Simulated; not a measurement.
## Short convergence ladders for the (110) slab of LiC (cut from a parent of space group no. 71; 12 atoms in the cell)

```xyz
12
Lattice="4.0318 0.0000 0.0000 -4.5041 4.0040 0.0000 0.0000 0.0000 21.9184" Properties=species:S:1:pos:R:3 pbc="T T T"
C     -0.0331     0.0295     7.0000
C      1.8628     1.9282     9.1374
C     -2.9215     2.5971     9.8905
C      3.4785     0.4919    12.0279
C      2.7260     1.1608    12.7809
C     -3.4416     3.0595    14.9184
Li     2.0789     0.0206     8.0687
Li    -0.2492     1.9370     8.0687
Li    -0.8095     2.5883    10.9592
Li     1.3665     0.5007    10.9592
Li     0.8063     1.1519    13.8497
Li    -1.5219     3.0683    13.8497
```

Base method: PBEsol, default PAW files made with PBE (plane waves).

Base settings: basis.ecutwfc = 420 eV; kpoints.mp_grid.grid = 8 8 1; hamiltonian.xc = pbesol; hamiltonian.pseudopotentials = {kind: paw} (the program's default PAW files); scf.occupations.method = fermi_dirac; scf.occupations.width = 0.02 eV.

The count of work is k-points × plane waves × bands × iterations; it is no time. Core times come from one kind of shared machine, to one figure; runs under 30 s give none.

**The vacuum**

The mesh stays at the base's, so the ladder's end is converged at best in this setting alone.

Only quantities that move along the ladder and can be compared are tabulated.

```tsv
vacuum between outermost atoms (Å)	free energy less the last step's (meV/atom)	largest difference of a force vector from the last step's (eV/Å)	count of work / last
3.0	-42.51	1.101	0.29
4.0	-4.84	0.157	0.29
5.0	-0.54	0.014	0.34
6.0	-0.10	0.001	0.37
7.0	-0.03	0.000	0.39
8.0	-0.01	0.000	0.42
10.0	-0.01	0.000	0.47
12.0	-0.01	0.001	0.52
14.0	0.00	0.000	0.58
17.0	0.00	0.001	0.66
20.0	0.00	0.000	0.74
25.0	0.00	0.000	0.87
30.0	0.00	0.000	1.0
```

Smallest vacuum between outermost atoms (Å) that holds the free energy within 2 meV/atom of the last step, with all finer ones: 5.0, at 0.34 of the last step's count of work; the step before is off by 4.8 meV/atom.

Smallest vacuum between outermost atoms (Å) that holds the forces within 0.005 eV/Å of the last step, with all finer ones: 6.0, at 0.37 of the last step's count of work; the step before is off by 0.014 eV/Å.

**The depth of the slab**

On a (110) slab of LiC (cut from a parent of space group no. 71; 4 atoms in the cell), and deeper slabs. The crystal holds C≡C pairs, and this cut breaks them: each face ends in single C atoms that have lost their partners. The surface energy thus includes broken C≡C bonds and is not that of a cleavage that leaves the pairs whole. The slab of 4 atoms holds no whole pair at all.

Surface energy = (E_slab − N e_bulk)/2A, with e_bulk from the bulk crystal on its finest mesh (1530 k-points); errors per atom of slab and bulk, whose meshes differ, grow with N.

The mesh stays at the base's, so the ladder's end is converged at best in this setting alone.

Only quantities that move along the ladder and can be compared are tabulated.

| atoms | unrelaxed surface energy (J/m²) | count of work / last | core time / last (rough) |
|---|---|---|---|
| 4 | 5.564 | 0.019 | – |
| 8 | 6.277 | 0.062 | – |
| 12 | 6.306 | 0.12 | – |
| 16 | 6.307 | 0.18 | – |
| 20 | 6.307 | 0.27 | 0.3 |
| 24 | 6.307 | 0.35 | 0.4 |
| 28 | 6.307 | 0.49 | 0.6 |
| 32 | 6.307 | 0.65 | 0.8 |
| 40 | 6.307 | 1.0 | 1 |

Smallest size that holds the unrelaxed surface energy within 0.01 J/m² of the last step, with all finer ones: 12, at 0.12 of the last step's count of work; the step before is off by 0.030 J/m².

On the base run: the starting cell comes from a database of computed structures (which also holds hypothetical and non-ambient phases and stackings), without a prior relaxation at this level. The slab is cut from that crystal, and its faces are unrelaxed. Its lattice was rescaled by up to half a per cent. Spin polarisation is off, though cut faces can carry moments; the slab shows no gap.

Keys are those of the program.
